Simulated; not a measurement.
Start of a relaxation of Mg-slab on MoS2 (a run towards one local minimum of the spacing) (MoS2 trigonal-prismatic (1H); facing atoms over hollows or bridges; layers strained to one cell):

```
CELL_PARAMETERS angstrom
      3.15398     0.00000     0.00000
     -1.57699     2.73143     0.00000
      0.00000     0.00000    31.70000
ATOMIC_POSITIONS crystal
  S  0.66667 0.33333 0.28391
  Mo 0.33333 0.66667 0.33312
  S  0.66667 0.33333 0.38233
  Mg 0.00000 0.00000 0.47382
  Mg 0.33333 0.66667 0.55457
  Mg 0.00000 0.00000 0.63533
  Mg 0.33333 0.66667 0.71609
```

Level of theory: PBE (plane waves to 420 eV, PAW). Scalar-relativistic, without spin–orbit coupling; the runs are not spin-polarised. Its k-point mesh 15×15×1, Fermi–Dirac width 0.05 eV. A dipole correction is on.

Without a dispersion term the force test is met over a range of spacings. Held fixed: the whole cell; x and y of atoms 6, 7 are held; free forces relaxed under 0.012 eV/Å.

**Question.** What does it relax into, and how much energy is released?

**Answer.** The energy falls by 0.035 eV, and the end has space group P3m1, which the start had and the run cannot lower; the largest move of an atom within the cell is 0.187 Å (Mg4).

```
CELL_PARAMETERS angstrom
      3.15398     0.00000     0.00000
     -1.57699     2.73143     0.00000
      0.00000     0.00000    31.70000
ATOMIC_POSITIONS crystal
  S  0.66667 0.33333 0.28507
  Mo 0.33333 0.66667 0.33460
  S  0.66667 0.33333 0.38543
  Mg 0.00000 0.00000 0.46790
  Mg 0.33333 0.66667 0.55158
  Mg 0.00000 0.00000 0.63515
  Mg 0.33333 0.66667 0.71945
```
